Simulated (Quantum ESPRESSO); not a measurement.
# Sensitivity of a calculation on a sheet of W2C (3 atoms in the cell) to its settings

```xyz
3
Lattice="3.0535 0.0000 0.0000 -1.5267 2.6444 0.0000 0.0000 0.0000 16.5414" Properties=species:S:1:pos:R:3 pbc="T T T"
C      0.0000     0.0000     8.2707
W      0.0000     1.7629     9.5413
W      1.5267     0.8815     7.0000
```

Base run A: PBE, SSSP 1.1.2 efficiency (PBE) pseudopotentials in Quantum ESPRESSO, self-consistent single point.

Its settings: ecutwfc = 45 Ry; ecutrho = 360 Ry; occupations = smearing; smearing = cold; degauss = 0.0147 Ry; potentials = {C: C.pbe-n-kjpaw_psl.1.0.0.UPF, W: W_pbe_v1.2.uspp.F.UPF}; K_POINTS = automatic 12 12 1 0 0 0; conv_thr = 1e-10 Ry; mixing_beta = 0.3.

The starting cell was generated: these elements placed on a structure prototype, without a prior relaxation; it need not be a known phase or ordering of this composition. Its lattice was rescaled in the plane by a random factor within 2.5 % of one. Spin polarisation is off. In the base run, forces exceed 1 eV/Å.

ΔF is the free energy per atom less that of run A. A dash stands where there is no value to compare (another energy zero or no entropy term, no result, no spin, no clean gap, or a mesh too coarse for one). Total energies depend on the potentials, the functional and any Hubbard or dispersion term, so they are compared only between runs that share all of them.

Run A gave: largest force (eV/Å) 1.798; k-points 19; valence electrons 32.

Runs:
- B: vdw_corr: default → grimme-d3; dftd3_version: default → 4; dftd3_threebody: default → true [PBE-D3(BJ) with three-body term]
- C: K_POINTS: automatic 12 12 1 0 0 0 → automatic 10 10 1 1 1 0
- D: K_POINTS: automatic 12 12 1 0 0 0 → automatic 3 3 1 0 0 0
- E: vacuum of 15 angstrom (first run: 14 Å)
- F: ecutrho: 360 Ry → 135 Ry
- G: lattice scaled in the plane by 0.97
- H: input_dft: default → vdw-df2-b86r [rev-vdW-DF2]
- I: ecutwfc: 45 Ry → 60 Ry; ecutrho: 360 Ry → 480 Ry; pseudopotentials: {C: C.pbe-n-kjpaw_psl.1.0.0.UPF, W: W_pbe_v1.2.uspp.F.UPF} → {C: C.pbe-n-kjpaw_psl.1.0.0.UPF, W: W.pbe-spfn-kjpaw_psl.1.0.0.UPF}
- J: nosym: default → true

**Question.** What does run C change against A?

**Answer.** The free energy stays essentially unchanged (within 1 meV/atom) and the largest force goes from 1.798 to 1.737 eV/Å.

**Question.** What does run G change against A?

**Answer.** The free energy falls by 108 meV/atom and the largest force goes from 1.798 to 0.667 eV/Å.

**Question.** What does run H change against A?

**Answer.** The largest force goes from 1.798 to 1.855 eV/Å.

| run | ΔF (meV/atom) | largest force (eV/Å) | k-points | valence electrons |
|---|---|---|---|---|
| A | 0.00 | 1.798 | 19 | 32 |
| B | – | 1.877 | 19 | 32 |
| C | 0.71 | 1.737 | 30 | 32 |
| D | 82.1 | 0.481 | 3 | 32 |
| E | 0.04 | 1.798 | 19 | 32 |
| F | -7.2 | 1.793 | 19 | 32 |
| G | -108.3 | 0.667 | 19 | 32 |
| H | – | 1.855 | 19 | 32 |
| I | – | 1.843 | 19 | 60 |
| J | 0.00 | 1.798 | 74 | 32 |
